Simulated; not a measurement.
Input and output of a self-consistent single point for OsO2 (P4_2/mnm, 6 atoms in the cell) (unnamed code).

Computed with BLYP, default PAW files made with PBE (plane waves; the unnamed code).

```xyz
6
Lattice="4.5003 0.0000 0.0000 0.0000 4.5003 0.0000 0.0000 0.0000 3.1839" Properties=species:S:1:pos:R:3 pbc="T T T"
Os     0.0000     0.0000     0.0000
Os     2.2502     2.2502     1.5919
O      1.3865     1.3865     0.0000
O      0.8636     3.6367     1.5919
O      3.1138     3.1138     0.0000
O      3.6367     0.8636     1.5919
```

Reference input (self-consistent single point, DFT, RPBE, plane waves, default PAW files made with PBE): kpoints.mp_grid.grid = 7 7 10; hamiltonian.xc = rpbe; hamiltonian.pseudopotentials = {kind: paw} (the program's default PAW files); scf.occupations.method = cold; scf.occupations.width = 0.05 eV. This run's input differs from it in these lines:

Unnamed-code input:
```diff
@@ -16,3 +16,3 @@
 hamiltonian:
-  xc: rpbe
+  xc: blyp
   pseudopotentials:
```

Output (repeated stretches shortened):

```
SCF iter   1: F=—  HF=-25092.604656 eV  |F-HF|=—  |Δ(HF+E_count)|=         —  Δρ=2.50e-2  dr2=2.25e-1  ethr=1.77e-3  ⟨swp⟩=5.8  Hψ=7635  notcnv=0  defer=8
all-band conjugate gradients solve this SCF's bands
preconditioner: auto → LDOS
SCF iter   2: F=—  HF=-25092.560759 eV  |F-HF|=—  |Δ(HF+E_count)|=   4.39e-2  S|Δr|=    0.00e0  Δρ=1.14e-2  dr2=3.78e-2  ethr=4.01e-4  ⟨swp⟩=2.0  Hψ=3984  notcnv=0  defer=87
   [... lines left out ...]
SCF iter   5: F=—  HF=-25092.547167 eV  |F-HF|=—  |Δ(HF+E_count)|=   2.25e-5  S|Δr|=    0.00e0  Δρ=7.30e-5  dr2=2.08e-6  ethr=1.09e-7  ⟨swp⟩=2.0  Hψ=2924  notcnv=0  defer=87
SCF iter   6: F=—  HF=-25092.547167 eV  |F-HF|=—  |Δ(HF+E_count)|=   1.30e-7  S|Δr|=    0.00e0  Δρ=1.92e-5  dr2=1.32e-7  ethr=3.71e-9  ⟨swp⟩=2.2  Hψ=2988  notcnv=0  defer=87
SCF iter   7: F=-25092.547167 eV  HF=-25092.547167 eV  |F-HF|=2.22e-10  |Δ(HF+E_count)|=   9.04e-9  S|Δr|=    0.00e0  Δρ=4.06e-6  dr2=5.83e-9  ethr=1.79e-10  ⟨swp⟩=9.0  Hψ=7737  notcnv=0
SCF 1 converged in 7 iterations: F = -25092.547167 eV  dr2 = 5.83e-9
Stability not checked (fill_not_monotonic)
Free energy (F): -25092.547167 eV
Internal energy: -25092.548028 eV  (E = F + TS)
E sigma→0 (E₀):  -25092.547454 eV
Entropy (-TS):   0.000861 eV (0.143 meV/atom)
Fermi energy:    14.701298 eV
--- Forces (eV/Å), atoms counted from 1 ---
  atom   1  Os     0.00000000    -0.00000000     0.00000000
  atom   2  Os    -0.00000000     0.00000000     0.00000000
  atom   3  O     -0.08997052    -0.08997052     0.00000000
  atom   4  O      0.08997052    -0.08997052     0.00000000
  atom   5  O      0.08997052     0.08997052     0.00000000
  atom   6  O     -0.08997052     0.08997052     0.00000000
--- Stress (GPa, compression-positive) ---
       11.720162       0.000000       0.000000
        0.000000      11.720162       0.000000
        0.000000       0.000000      16.966845
  P = ⅓ Tr σ = 13.4691 GPa (134.691 kbar)
  The stress holds the Pulay correction. Without it, at fixed plane waves, as pw.x and ABINIT print it: P = 12.5556 GPa
```

The run converged in 7 iterations. Against the reference run the pressure goes from 8.57 to 13.47 GPa and the largest force goes from 0.079 to 0.127 eV/Å.

The starting cell comes from a database of published, mostly measured structures (it also holds non-ambient and calculated ones), without a prior relaxation at this level. Spin-orbit coupling is off. Spin polarisation is off. With a pressure of about 13 GPa the cell is away from its equilibrium volume at this level. The unnamed code's pressure includes its estimate of the finite-basis (Pulay) stress. Without the estimate this run gives 12.56 GPa.
